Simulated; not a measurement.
Band offsets of MgSe less BeTe at a (001) junction, both in the zinc blende type (MgSe held in this type, which need not be the stable form) on the lattice of MgSe, plain interfaces, from a 6/6 superlattice relaxed at PBE. Every level ran on that geometry; hybrids on coarser meshes.

Methods: PBE (plane waves to 420 eV, PAW); r2SCAN (plane waves to 500 eV, PAW); HSE06 (plane waves to 420 eV, PAW). Geometries and values that name no level are of the first. Spin–orbit coupling is left out; with elements this heavy it can move edges by tenths of an eV. Its k-point mesh 6×6×1, Fermi–Dirac width 0.01 eV. HSE06 ran on meshes of its own (5×5×4, 4×4×1); its edges and gaps are taken over the mesh and over extra points off it, mostly where PBE has its edges.

| level | valence offset (eV) | conduction offset (eV) | alignment |
|---|---|---|---|
| PBE | -1.54 | – | – |
| r2SCAN | -1.69 | -0.31 | type II |
| HSE06 | … | … | – |

Q: Complete the blanks.

A: 
- HSE06, valence offset (eV): -1.77
- HSE06, conduction offset (eV): -0.43

Against the last row, PBE's valence offset differs by +0.23 eV (PBE less that row).
